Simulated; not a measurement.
Start of a relaxation of SnS2 on WS2 (WS2 trigonal-prismatic (1H); SnS2 octahedral (1T); layers strained to one cell):

```
CELL_PARAMETERS angstrom
      9.47808     0.00000     0.00000
     -4.73904     8.20825     0.00000
      0.00000     0.00000    27.30000
ATOMIC_POSITIONS crystal
  S  0.22222 0.11111 0.32967
  S  0.22222 0.44444 0.32967
  S  0.22222 0.77778 0.32967
  S  0.55556 0.11111 0.32967
  S  0.55556 0.44444 0.32967
  S  0.55556 0.77778 0.32967
  S  0.88889 0.11111 0.32967
  S  0.88889 0.44444 0.32967
  S  0.88889 0.77778 0.32967
  W  0.11111 0.22222 0.38718
  W  0.11111 0.55556 0.38718
  W  0.11111 0.88889 0.38718
  W  0.44444 0.22222 0.38718
  W  0.44444 0.55556 0.38718
  W  0.44444 0.88889 0.38718
  W  0.77778 0.22222 0.38718
  W  0.77778 0.55556 0.38718
  W  0.77778 0.88889 0.38718
  S  0.22222 0.11111 0.44469
  S  0.22222 0.44444 0.44469
  S  0.22222 0.77778 0.44469
  S  0.55556 0.11111 0.44469
  S  0.55556 0.44444 0.44469
  S  0.55556 0.77778 0.44469
  S  0.88889 0.11111 0.44469
  S  0.88889 0.44444 0.44469
  S  0.88889 0.77778 0.44469
  S  0.19048 0.95238 0.56190
  S  0.04762 0.23810 0.56190
  S  0.33333 0.66667 0.56190
  S  0.61905 0.09524 0.56190
  S  0.47619 0.38095 0.56190
  S  0.76191 0.80952 0.56190
  S  0.90476 0.52381 0.56190
  Sn 0.38095 0.90476 0.61612
  Sn 0.23810 0.19048 0.61612
  Sn 0.52381 0.61905 0.61612
  Sn 0.80952 0.04762 0.61612
  Sn 0.66667 0.33333 0.61612
  Sn 0.95238 0.76190 0.61612
  Sn 0.09524 0.47619 0.61612
  S  0.14286 0.71429 0.67033
  S  0.00000 0.00000 0.67033
  S  0.28571 0.42857 0.67033
  S  0.57143 0.85714 0.67033
  S  0.42857 0.14286 0.67033
  S  0.71429 0.57143 0.67033
  S  0.85714 0.28571 0.67033
```

Method: PBE+D3(BJ) (plane waves to 420 eV, PAW). Scalar-relativistic, without spin–orbit coupling. Its k-point mesh 4×4×1, Fermi–Dirac width 0.01 eV. A dipole correction is on.

Held fixed: the whole cell; free forces relaxed under 0.02 eV/Å.

Q: What does it relax into, and how much energy is released?

A: The energy falls by 0.096 eV, and the end has space group P3, which the start had and the run cannot lower; the largest move of an atom within the cell is 0.069 Å (S48).

```
CELL_PARAMETERS angstrom
      9.47808     0.00000     0.00000
     -4.73904     8.20825     0.00000
      0.00000     0.00000    27.30000
ATOMIC_POSITIONS crystal
  S  0.22163 0.11123 0.32862
  S  0.22225 0.44437 0.32874
  S  0.22213 0.77775 0.32874
  S  0.55480 0.11061 0.32838
  S  0.55580 0.44520 0.32838
  S  0.55563 0.77787 0.32874
  S  0.88877 0.11040 0.32862
  S  0.88939 0.44420 0.32838
  S  0.88960 0.77837 0.32862
  W  0.11073 0.22222 0.38648
  W  0.11124 0.55541 0.38641
  W  0.11149 0.88927 0.38648
  W  0.44430 0.22276 0.38604
  W  0.44459 0.55583 0.38641
  W  0.44417 0.88876 0.38641
  W  0.77724 0.22154 0.38604
  W  0.77846 0.55570 0.38604
  W  0.77778 0.88851 0.38648
  S  0.22264 0.11219 0.44409
  S  0.22230 0.44437 0.44423
  S  0.22207 0.77770 0.44423
  S  0.55475 0.11160 0.44355
  S  0.55685 0.44525 0.44355
  S  0.55563 0.77793 0.44423
  S  0.88781 0.11045 0.44409
  S  0.88840 0.44315 0.44355
  S  0.88955 0.77736 0.44409
  S  0.18972 0.95188 0.56181
  S  0.04812 0.23784 0.56181
  S  0.33333 0.66667 0.56114
  S  0.62131 0.09661 0.56231
  S  0.47530 0.37869 0.56231
  S  0.76216 0.81028 0.56181
  S  0.90339 0.52470 0.56231
  Sn 0.38083 0.90448 0.61670
  Sn 0.23797 0.19026 0.61752
  Sn 0.52365 0.61917 0.61670
  Sn 0.80974 0.04771 0.61752
  Sn 0.66667 0.33333 0.61813
  Sn 0.95229 0.76203 0.61752
  Sn 0.09552 0.47635 0.61670
  S  0.14350 0.71394 0.67238
  S  0.00000 0.00000 0.67284
  S  0.28606 0.42956 0.67238
  S  0.57044 0.85650 0.67238
  S  0.42792 0.14112 0.67282
  S  0.71320 0.57208 0.67282
  S  0.85888 0.28680 0.67282
```
